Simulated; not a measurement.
H on the 1x1 (111) surface of fcc Ag, one in a 2x2 cell, started at the site 'hollow Ag-Ag-Ag over Ag at depth 4.7 Å'

Level of theory: PBE (plane waves to 420 eV, PAW).

Model: 17-atom slab, 7.1 Å thick at the start under the adsorbate (thin: gaps and levels are the slab's own), 6x6x1 mesh, Fermi-Dirac 0.1 eV, dipole correction, 8 atoms held, the rest relaxed; symmetry of the start imposed; no spin, no spin-orbit, no U, no dispersion correction. At the end it is bonded to 3 Ag. In PBE it is, or lies within 0.03 eV of, the lowest of the starts that converged.

The adsorption energy against ½ H2(g) comes out as 0.25 eV and the work function of the top face is 4.51 eV. The change of the work function comes out as 0.073 eV and the change of the step from the bottom to the top vacuum level, against the clean slab is 0.080 eV. The energy released by relaxation is 0.041 eV and the height of the binding atom over the mean of the host atoms within 0.3 Å of the top one comes out as 0.882 Å. The nearest host atoms of the binding atom comes out as Ag at 1.91 Å, Ag at 1.91 Å, Ag at 1.91 Å. The largest move of a host atom is 0.07 Å. The cost is roughly 3 core-minutes.

A negative adsorption energy means that the adsorbate is more stable on the surface than in its reference.
